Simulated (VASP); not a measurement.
**CsPbCl3: energy against strain**

CsPbCl3 (cubic perovskite, Pm-3m, 37.642 Å³/atom and stress up to 0.01 GPa in the relaxed cell, cube axes along x, y and z) under a strain ε along a cube axis (axis z), the other axes held. PBE in VASP (plane waves, PAW), 480 eV, 6×6×6 Γ-centred mesh, Gaussian smearing 0.05 eV; ions are relaxed, or left where forces stay under 0.02 eV/Å, within the symmetry of each cell. Against the start cell, which lies near the measured one, the relaxed cell differs by 6.6 % in volume; the values below rest on it.

Here s stands for strain and y for E less E0.

| strain (%) | E less E0 (meV/atom) |
|---|---|
| -3.00 | ? |
| -1.50 | 1.62 |
| -1.00 | 0.75 |
| -0.50 | 0.23 |
| 0.00 | 0.00 |
| 0.50 | 0.08 |
| 1.00 | 0.43 |
| 1.50 | 1.04 |

Problem. Fit y against s with a parabola, and predict the withheld value at s = -3.00.

Solution. Least squares gives y = 0.004 - 0.1807·s + 0.5890·s². Residuals (row less fit): 0.020, -0.024, -0.012, -0.004, 0.019, 0.018, -0.018; standard error 0.023 (degrees of freedom: 4). Twice the quadratic coefficient over the volume, 2 × 0.5890 meV × 10⁴ × 0.1602 / 37.642 Å³, is the elastic constant C11 = 50.1 ± 0.9 GPa (± standard error of the fit, which holds the terms cut off). At the withheld row, y = 0.004 - 0.1807 × (-3.0) + 0.5890 × (-3.0)² = 5.847 meV/atom. The calculation gives 6.36 meV/atom, 0.513 meV/atom above the prediction (8.1 % of the range of y in the table). The row lies outside the fitted rows, so this is an extrapolation. From the scatter of the fitted rows alone, a prediction at this place has a standard error of 0.088 meV/atom, so the miss is 5.8 times that.

A polynomial of degree 3 through the 12 other runs of the series gives 6.35 there, so most of the miss is curvature that the fit leaves out. The energy still slopes at zero strain, though the stress there is near zero, mostly because the plane-wave basis is set anew for each cell at a fixed cutoff (Pulay stress). Much of the difference between small stretches and squeezes is thus an artefact of the basis. The primitive cell can neither tilt nor turn polar against its symmetry, as such crystals can under strain. Spin-orbit coupling is left out, which can shift these values for the heavy elements here. CsPbCl3 is here the ideal cubic form; the compound distorts at low or room temperature. Rows are the converged runs of the series near zero and its far end, less any whose ions stayed unrelaxed beside relaxed ones; series whose fitted rows scatter by over a few per cent of the range, as at a crossing or softening among them, aren't shown in this form. Most that stay on the fit to the last digits aren't either.
